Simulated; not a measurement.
Starting structure for F on the 1x1 (0001) surface of hexagonal WC (cut with top plane W), one in a 2x2 cell, started at the site 'bridge W-W (span 2.9 Å)'.

Host crystal: hexagonal WC, a metal or without a clear band gap (PBE).

```yaml
crystal:
  lattice:
    - [5.84411, 0.00000, 0.00000]
    - [-2.92206, 5.06115, 0.00000]
    - [0.00000, 0.00000, 28.00000]
  atoms:
    - { symbol: W, position: [0.00000, 0.00000, 0.34912] }
    - { symbol: W, position: [0.00000, 0.50000, 0.34912] }
    - { symbol: W, position: [0.50000, 0.00000, 0.34912] }
    - { symbol: W, position: [0.50000, 0.50000, 0.34912] }
    - { symbol: C, position: [0.33333, 0.16667, 0.39763] }
    - { symbol: C, position: [0.33333, 0.66667, 0.39763] }
    - { symbol: C, position: [0.83333, 0.16667, 0.39763] }
    - { symbol: C, position: [0.83333, 0.66667, 0.39763] }
    - { symbol: W, position: [0.00000, 0.00000, 0.44911] }
    - { symbol: W, position: [0.00000, 0.50000, 0.44911] }
    - { symbol: W, position: [0.50000, 0.00000, 0.44911] }
    - { symbol: W, position: [0.50000, 0.50000, 0.44911] }
    - { symbol: C, position: [0.33333, 0.16667, 0.50000] }
    - { symbol: C, position: [0.33333, 0.66667, 0.50000] }
    - { symbol: C, position: [0.83333, 0.16667, 0.50000] }
    - { symbol: C, position: [0.83333, 0.66667, 0.50000] }
    - { symbol: W, position: [0.00000, 0.00000, 0.55089] }
    - { symbol: W, position: [0.00000, 0.50000, 0.55089] }
    - { symbol: W, position: [0.50000, 0.00000, 0.55089] }
    - { symbol: W, position: [0.50000, 0.50000, 0.55089] }
    - { symbol: C, position: [0.33333, 0.16667, 0.60237] }
    - { symbol: C, position: [0.33333, 0.66667, 0.60237] }
    - { symbol: C, position: [0.83333, 0.16667, 0.60237] }
    - { symbol: C, position: [0.83333, 0.66667, 0.60237] }
    - { symbol: W, position: [0.00000, 0.00000, 0.65088] }
    - { symbol: W, position: [0.00000, 0.50000, 0.65088] }
    - { symbol: W, position: [0.50000, 0.00000, 0.65088] }
    - { symbol: W, position: [0.50000, 0.50000, 0.65088] }
    - { symbol: F, position: [0.50000, 0.25000, 0.71160] }
```

Calculation: PBE (plane waves to 420 eV, PAW).

Slab: 29 atoms, 8.4 Å thick at the start under the adsorbate (thin: gaps and levels are the slab's own); k 6x6x1, smearing 0.1 eV, dipole-corrected; 12 atoms held, the rest relaxed; held to the start's symmetry, so lower structures may exist; no spin, no spin-orbit, no U, no dispersion correction. Held atoms (counted from 1): 1, 2, 3, 4, 5, 6, 7, 8, 9, 10, 11, 12.

Q: Which atoms move most when this structure relaxes, how far, and what energy is gained?

A: the energy falls by 0.46 eV. At the end it is bonded to 3 W. In PBE it is, or lies within 0.03 eV of, the lowest of the starts that converged. Moves over a fifth of the largest (Å, atoms counted from 1):

```tsv
atom	Δx	Δy	Δz
F29	-0.73	-0.42	-0.29
```

Path of the relaxation:

```json
[
 {"step": "1", "E − E_final (eV)": "0.464", "largest force component (eV/Å)": "0.754"},
 {"step": "2", "E − E_final (eV)": "0.400", "largest force component (eV/Å)": "0.620"},
 {"step": "3", "E − E_final (eV)": "0.304", "largest force component (eV/Å)": "0.305"},
 {"step": "4", "E − E_final (eV)": "0.207", "largest force component (eV/Å)": "0.385"},
 {"step": "6", "E − E_final (eV)": "0.009", "largest force component (eV/Å)": "0.152"},
 {"step": "7", "E − E_final (eV)": "0.004", "largest force component (eV/Å)": "0.273"},
 {"step": "8", "E − E_final (eV)": "0.000", "largest force component (eV/Å)": "0.012"},
 {"step": "9", "E − E_final (eV)": "0.000", "largest force component (eV/Å)": "0.012"}
]
```
